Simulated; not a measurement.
Starting geometry of a relaxation of a model of amorphous Ti$_{20}$O$_{43}$Y$_{2}$, as a machine-learned potential (CHGNet) left it. It is a model cell: composition and starting density were chosen by hand, and all elements were melted together.

```xyz
65
Lattice="9.3229 0.0000 0.0000 0.0000 9.3229 0.0000 0.0000 0.0000 9.3229" Properties=species:S:1:pos:R:3 pbc="T T T"
Ti     3.8510     5.3265     7.2162
Ti     7.9742     0.4491     9.0661
Ti     7.6069     2.4493     2.0236
Ti     7.5451     3.2686     4.9569
Ti     1.8836     3.9471     8.8976
Ti     4.3643     2.0608     7.0231
Ti     7.8354     6.4574     4.9649
Ti     3.9581     2.1284     0.7924
Ti     7.2298     8.2876     2.3055
Ti     7.4810     3.6085     7.9961
Ti     0.1584     5.6755     7.1536
Ti     3.8988     8.2482     9.3089
Ti     4.2193     4.0646     3.9536
Ti     1.5042     2.5153     3.8517
Ti     6.0695     5.6042     1.1095
Ti     0.9873     1.7132     6.7707
Ti     0.5395     4.9282     2.6126
Ti     5.4383     8.5406     6.8160
Ti     4.6505     6.8758     4.0877
Ti     0.5697     7.1254     0.7289
O      7.8525     2.3474     0.0155
O      2.5368     2.4898     7.4721
O      6.0960     7.1589     5.4505
O      0.0937     3.7764     7.8474
O      6.8983     0.6600     1.4785
O      5.6238     8.3087     3.1506
O      0.0409     2.9740     2.4915
O      3.2559     2.5760     4.7671
O      9.0008     6.7780     8.4318
O      6.7023     3.9350     1.8435
O      2.1839     7.6308     0.1653
O      0.9383     6.7652     2.6063
O      3.7860     5.5412     5.1424
O      3.5643     4.6676     9.0410
O      2.1701     2.5407     0.6691
O      7.8148     5.0689     6.3616
O      8.3672     5.0403     3.8839
O      0.8222     5.0634     0.7566
O      2.0846     4.2863     3.3037
O      1.6415     0.3936     5.8493
O      1.9913     5.2964     7.1975
O      7.5688     6.5452     1.6117
O      6.8441     8.9045     7.8739
O      5.9137     3.9913     4.5255
O      3.2686     8.0114     4.1217
O      8.1705     8.1212     3.8758
O      7.1230     2.4908     6.5910
O      0.2473     2.6789     5.2417
O      5.2335     7.2485     0.6649
O      4.4097     2.7238     2.4451
O      5.0666     0.7120     5.7201
O      5.1493     2.2702     8.7027
O      6.4717     4.9399     8.7553
O      3.9157     0.3452     1.2615
O      4.4176     7.0526     7.5100
O      4.7004     5.6061     2.7092
O      4.0941     0.1255     7.9002
O      0.0810     0.7487     8.0064
O      1.8602     0.9043     3.1649
O      4.7625     3.8154     6.7409
O      7.2667     1.9037     3.8134
O      0.1649     6.9112     5.6971
O      8.9300     8.7144     1.0367
Y      1.1006     8.3834     4.1972
Y      4.1802     0.7080     3.5980
```

Calculation: PBE, scalar-relativistic without spin-orbit coupling (plane waves to 420 eV, PAW). Sampling: the zone centre alone; Fermi-Dirac width 0.02 eV; no spin polarisation. The cell may change its volume and shape.

Neighbours within Ti-Ti 3.12 Å, Ti-O 2.48 Å, Ti-Y 3.43 Å, O-O 1.58 Å, O-Y 2.82 Å, Y-Y 3.74 Å count as bonded. Two cations that share two anions don't count as bonded, nor two that share one unless they lie closer than Ti-Ti 3.04 Å, Ti-Y 3.34 Å, Y-Y 3.64 Å.

Question: What does the relaxation do?

Answer: The energy falls by 21 meV/atom in 34 steps, and the largest force component goes from 0.52 to 0.021 eV/Å. Self-consistency was reached. The volume changes by +8.6 %, to 879.7 Å³ (the energy change holds a step of up to some meV/atom where a fresh plane-wave basis is taken at the new cell). Stress components of up to 0.0 GPa stay. Mean coordination at one set of cut-offs (metal atoms count anions alone where O, N, F or Cl are present): Ti 5.05 to 4.85, O 2.65 to 2.53, Y 6.50 to 6.00.

Question: How do the atoms move (Å, apart from the cell's own change and a common shift)?

Answer: 
```csv
atom,dx,dy,dz
O41,-0.04,0.06,-0.73
O34,-0.52,0.18,-0.40
O49,-0.38,-0.54,0.02
O37,0.00,0.44,-0.30
O63,0.20,0.02,-0.48
Ti6,-0.17,-0.12,0.38
O42,-0.27,0.33,0.00
O36,0.18,-0.01,-0.38
O53,0.38,-0.05,0.17
O58,-0.22,0.04,-0.35
Y65,-0.23,0.03,0.33
O29,0.31,-0.21,-0.17
Ti10,0.32,-0.10,0.21
O52,-0.24,0.04,0.28
Ti11,0.12,0.00,-0.35
Ti9,-0.14,0.23,0.25
O51,-0.20,-0.02,0.30
Ti8,0.03,-0.22,0.26
O32,-0.08,0.20,-0.26
O60,-0.25,-0.18,0.13
O44,-0.05,-0.27,0.20
O28,-0.13,0.23,-0.16
O39,-0.18,0.24,0.07
Ti1,-0.18,-0.03,-0.24
O50,0.10,-0.21,0.18
O35,0.21,0.10,0.18
O22,-0.15,-0.20,0.15
O56,0.18,-0.07,0.21
O61,0.25,0.12,-0.02
Ti4,-0.04,-0.03,0.26
O57,0.08,-0.14,0.18
O33,0.24,0.04,0.00
O26,-0.09,0.18,0.14
O25,0.24,0.00,0.05
O54,0.00,-0.24,0.02
Ti12,0.00,-0.23,0.01
Ti20,0.12,-0.03,-0.19
O62,-0.09,0.19,-0.05
Ti7,0.04,0.19,-0.09
Ti5,-0.10,-0.16,0.11
Ti2,0.12,-0.07,-0.15
Ti14,-0.10,0.17,-0.02
O47,0.11,0.08,0.14
Ti17,-0.02,0.15,-0.08
O59,-0.06,0.04,0.15
O55,0.07,-0.14,-0.03
O46,0.02,0.16,-0.01
O31,0.05,-0.06,-0.14
Ti3,0.09,0.02,0.12
O21,0.11,-0.04,0.09
O23,0.01,0.13,-0.07
O24,0.13,0.01,-0.06
Ti13,0.14,-0.02,0.01
Ti18,-0.03,-0.07,0.12
Ti15,0.12,-0.04,0.03
Ti16,-0.05,-0.03,-0.11
O38,-0.11,-0.06,0.01
O43,-0.05,-0.08,0.07
O27,0.03,0.11,0.03
O40,0.04,-0.03,-0.07
O30,0.05,0.00,0.06
Ti19,0.04,0.04,0.05
Y64,-0.01,-0.03,-0.06
O48,0.05,0.02,-0.01
O45,-0.03,-0.03,0.02
```
